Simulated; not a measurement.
Start from AlN in the wurtzite structure (space group P6_3mc, No. 186; a = 3.130 Å, c = 5.018 Å). Axes: x lies along a and z along c of the hexagonal cell.

Calculations: PBE/PAW, scalar-relativistic without spin-orbit coupling.

Strains are applied to the cell and any free atomic positions relax.

One change was made to it. Results:

```tsv
quantity	base	after
valence-band top at Γ (three highest levels, from the VBM)	0.00, -0.20, -0.20 eV	0.00, -0.21, -0.22 eV
band gap	4.03 eV	4.02 eV
energy relative to the base (free energy F)	0 meV/atom	+0.7 meV/atom
shortest interatomic distance	1.902 Å	1.900 Å
```

Question: Which change produced these results?
(A) tensor shear ε_xz = +0.67 %
(B) tensor shear ε_xz = +1.67 %
(C) tensor shear ε_xz = +1.33 %
(D) tensor shear ε_xz = +2.00 %

Answer: A, tensor shear ε_xz = +0.67 %. For comparison, the valence-band top at Γ in the other runs: tensor shear ε_xz = +1.33 % gives 0.00, -0.23, -0.26 eV; tensor shear ε_xz = +2.00 % gives 0.00, -0.26, -0.32 eV; tensor shear ε_xz = +1.67 % gives 0.00, -0.25, -0.29 eV.

Stability against distortions was not tested.
